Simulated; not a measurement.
## A computed series for MnCuO2: magnetic orders

Consider MnCuO2 (space group C2/m, No. 12; ferromagnetic; a cell from a computed database, its experimental status unchecked).

```
MnCuO2
1.0
    2.81036    -1.46885     0.00000
    2.81036     1.46885     0.00000
   -1.40641     0.00000     5.65298
Mn Cu O
1 1 2
Direct
  0.00000   0.00000   0.00000
  0.50000   0.50000   0.50000
  0.59784   0.59784   0.81914
  0.40216   0.40216   0.18086
```

Each order is relaxed in cell and atoms; arrows give the starting signs on the magnetic atoms.

Calculations: PBEsol+U (U_eff on d states: Mn 3.90 eV) (PAW; 420 eV plane waves; spin-orbit coupling left out).

Notes on the quantities. gap character: in this cell's own zone, which can be folded.

```json
[
 {"change": "base", "gap character": "absent", "shortest interatomic distance": "3.415 bohr", "band gap": "zero"},
 {"change": "↑↓ start, q = (0, 1/2, 1/2), 8 atoms", "gap character": "indirect, Γ → k = (0.200, -0.286, 0) in the run's primitive reciprocal basis", "shortest interatomic distance": "3.420 bohr", "band gap": "0.61 eV"},
 {"change": "non-magnetic", "gap character": "indirect, D₂–A (5 % along) → Γ", "shortest interatomic distance": "3.458 bohr", "band gap": "0.16 eV"},
 {"change": "↑↓ start, q = (0, 1/2, 0), 8 atoms", "gap character": "indirect, Γ–Z (44 % along) → k = (0.182, -0.286, -1/2) in the run's primitive reciprocal basis", "shortest interatomic distance": "3.419 bohr", "band gap": "0.54 eV"}
]
```

The magnetic state is the one reached from the starting moments; the real material's order can differ, and small cells can't hold many antiferromagnetic ones. Whether these cells are dynamically stable was not tested. Where the two band edges lie in opposite spin channels, the gap is a spin-flip gap. Spin-polarised in the final run: ↑↓ start, q = (0, 1/2, 1/2), 8 atoms, base and ↑↓ start, q = (0, 1/2, 0), 8 atoms; the other runs are not. The U values are a database's picks, fitted on other projectors than the ortho-atomic ones used here. Gaps under 0.05 eV, about the width of the smearing, are given as zero. The zero or small gap of MnCuO2 can change with the level of theory. k-point labels follow each cell's own Brillouin zone.
